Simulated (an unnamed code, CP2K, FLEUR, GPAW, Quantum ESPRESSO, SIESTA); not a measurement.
BaIn₃Pt (I4mm, 5 atoms in the cell) computed with different codes at matched settings

Self-consistent single point, at a second geometry (lattice scaled by 0.98). First geometry:

```
CELL_PARAMETERS angstrom
     -2.43916     2.43916     5.92728
      2.43916    -2.43916     5.92728
      2.43916     2.43916    -5.92728
ATOMIC_POSITIONS crystal
  Ba 0.99738 0.99738 0.00000
  In 0.73808 0.23808 0.50000
  In 0.23808 0.73808 0.50000
  In 0.39890 0.39890 0.00000
  Pt 0.62757 0.62757 0.00000
```

Shared settings, as the unnamed code writes them: kpoints.mp_grid.grid = 5 5 5; scf.occupations.method = gaussian; scf.occupations.width = 0.05 eV. Potentials and cutoffs stand in the table.

```csv
code,model,ΔF from the first geometry (meV/atom),pressure (GPa),largest force (eV/Å),cutoff
SIESTA,"LDA PW92, numerical atomic orbitals DZP, PseudoDojo LDA standard norm-conserving potentials (rewritten from UPF to PSML)",-21.9,-0.27,0.061,grid 350 Ry
CP2K,"LDA (Pade form), GPW, DZVP-MOLOPT-SR-GTH basis, GTH-PADE potentials (GTH_POTENTIALS)",-68.0,-5.09,0.562,grid 500 Ry
Quantum ESPRESSO,"LDA (PZ), GBRV 1.5 ultrasoft (LDA) pseudopotentials",-46.7,-3.75,0.041,40 Ry
unnamed code,"LDA (PW92), PAW files made with PBE",-46.4,-2.91,0.038,420 eV
GPAW,"LDA (Perdew-Wang 92), GPAW PAW datasets LDA (gpaw-data 1.0.1)",-47.2,-3.04,0.045,600 eV
FLEUR,"LDA (Vosko-Wilk-Nusair), all-electron FLAPW (FLEUR), scalar-relativistic valence",–,–,0.038,Kmax 4.2 1/bohr
```

For Quantum ESPRESSO (by 0.8 GPa) the energy change implies a higher mean pressure, against the two pressures, than for the other programs: a sign of finite-basis (Pulay) stress.

Size of the force on each atom (eV/Å): Sizes of forces hide their directions.

```json
[
 {"code": "SIESTA", "Ba1": "0.045", "In2": "0.048", "In3": "0.048", "In4": "0.011", "Pt5": "0.061"},
 {"code": "CP2K", "Ba1": "0.179", "In2": "0.258", "In3": "0.258", "In4": "0.562", "Pt5": "0.133"},
 {"code": "Quantum ESPRESSO", "Ba1": "0.036", "In2": "0.006", "In3": "0.006", "In4": "0.041", "Pt5": "0.017"},
 {"code": "unnamed code", "Ba1": "0.032", "In2": "0.022", "In3": "0.022", "In4": "0.027", "Pt5": "0.038"},
 {"code": "GPAW", "Ba1": "0.045", "In2": "0.012", "In3": "0.012", "In4": "0.025", "Pt5": "0.009"},
 {"code": "FLEUR", "Ba1": "0.033", "In2": "0.032", "In3": "0.032", "In4": "0.011", "Pt5": "0.038"}
]
```

A dash marks a value that a program does not give, or that is left out as unsure.

On the unnamed code's run: spin-orbit coupling is off. Spin polarisation is off.

The spread over the programs that give each value: ΔF from the first geometry within 46.1 meV/atom; pressure within 4.82 GPa; largest force within 0.524 eV/Å.

SIESTA and CP2K use small atom-centred bases, whose incompleteness enters pressures, forces and empty levels differently from a plane-wave cutoff. FLEUR treats all electrons, but the usual bases taken here (sphere radii, linearisation, local orbitals, empty states) were not tested for convergence, so the values are no reference for the others. The unnamed code's pressure is given at a fixed set of plane waves, as the other plane-wave codes print theirs. The same LDA comes in different parametrisations, which differ slightly. In the pressure, SIESTA (by 2.78) and CP2K (by 2.05) lie more than 1 GPa from the median of the plane-wave programs. CP2K's largest force, 0.562 eV/Å, is far above those of all the other programs.

The starting cell comes from a database of computed structures (which also holds hypothetical and non-ambient phases and stackings), without a prior relaxation at this level. Its lattice was rescaled by a random factor within 2.5 % of one. For this run, on top of that: lattice scaled by 0.98.

Keys are those of the unnamed code.
